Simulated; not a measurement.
An input (PBE, PAW, cutoff 420 eV, spin-orbit coupling left out):

Input:
```yaml
crystal:
  lattice:
    - [2.5097273003, 0, 0]
    - [1.2548636502, 2.1734875986, 0]
    - [1.2548636502, -0.7244958662, 2.1144763796]
  atoms:
    - { symbol: B, position: [0, 0, 0] }
    - { symbol: N, position: [0.5, 0.25, 0.75] }
basis: { ecutwfc: 420, ecutrho_ratio: 4, xc_grid: 2, fft_grid_basis: typed }
kpoints: { mp_grid: { grid: [16, 16, 16] } }
hamiltonian:
  xc: pbe
  dispersion: none
  pseudopotentials: { kind: paw }
scf: { occupations: { method: fermi_dirac, width: 0.05 } }
relax: { f_tol: 0.005, max_steps: 50, cell: { stress_tol: 0.01, fix: [a, b, gamma] } }
output: { forces: true, stress: true }
checkpoint: { write: state.ck, write_every: 1000 }
```

Problem. Which symmetry and how many k-points will the program report, and about how many plane waves at Γ?

Solution. Space group R3m (ITA 160) with 6 operations, k-points 417 of 4096, and 235 plane waves at Γ.

Problem. And the final pressure?

Solution. 15.67 GPa (compression positive).

The cells carry an imposed strain or load. Stability against distortions was not tested. The cell was made from BN in the zinc blende structure (space group F-43m, No. 216) by this change: biaxial strain −2.08 %, plane normal [111], relaxed out of plane.
